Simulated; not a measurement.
Consider As in the A7 type structure (space group R-3m, No. 166; a = 3.746 Å, c = 9.754 Å (hexagonal axes); layered).

Structures relaxed with the program, PBEsol-D3(BJ), PAW, cutoff 420 eV, no SOC, earlier PAW set.

Base:

Simulated powder pattern, Cu Kα, λ = 1.54184 Å (kinematic, ideal powder, no thermal factors, no anomalous dispersion; the 8 strongest lines at most, above 2 %, up to 2θ = 90°):

```
2θ (°)  I/Imax (%)    hkl
------  ----------  -----
33.17          100  (012)
46.60           33  (104)
48.61           35  (110)
60.12           18  (202)
69.62          9.8  (024)
77.80           11  (116)
80.83           15  (122)
89.46           10  (214)
```

After one change:

Simulated powder pattern, Cu Kα, λ = 1.54184 Å (kinematic, ideal powder, no thermal factors, no anomalous dispersion; the 8 strongest lines at most, above 2 %, up to 2θ = 90°):

| 2θ (°) | I/Imax (%) |
|---|---|
| 33.90 | 100 |
| 48.07 | 34 |
| 49.33 | 35 |
| 59.02 | 5.1 |
| 61.20 | 18 |
| 71.34 | 10 |
| 80.42 | 12 |
| 82.33 | 15 |

Task: What was done to the base?
A. pressure 3 GPa
B. pressure 7.5 GPa
C. pressure 5 GPa
D. pressure 0.3 GPa

Result: C, pressure 5 GPa. Its volume per atom is 18.50 Å³ against 19.75 Å³, and its space group is R-3m (No. 166).

Load acts through the strain it causes; cell and atoms are relaxed under it. No phonon test of stability was made. No other phases were tried under pressure.
